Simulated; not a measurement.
## A constructed model of the (111)A surface of zinc-blende InP (in the relaxation 2 In–P bonds formed), In-terminated, 2x2 P adatom at T1 (bottom of the slab: 3 H on 4 bottom sites)

Calculation: PBE (plane waves to 420 eV, PAW).

Model: 36-atom slab, 15.2 Å thick at the start with caps and adatoms, 3x3x1 mesh, Fermi-Dirac 0.025 eV, dipole correction, 8 atoms held, the rest relaxed; start symmetry kept, larger cells not searched; no spin, no spin-orbit, no U. In PBE it lies 0.05 eV a 1x1 cell over the lowest computed structure of the same composition (2x2 P adatom at H3).

```yaml
gap_of_the_slab_on_its_k_mesh: 0.29 eV
highest_filled_level_below_the_top_vacuum_level: 4.97 eV
energy_released_by_relaxation: 3.13 eV
cost: roughly 50 core-minutes
```
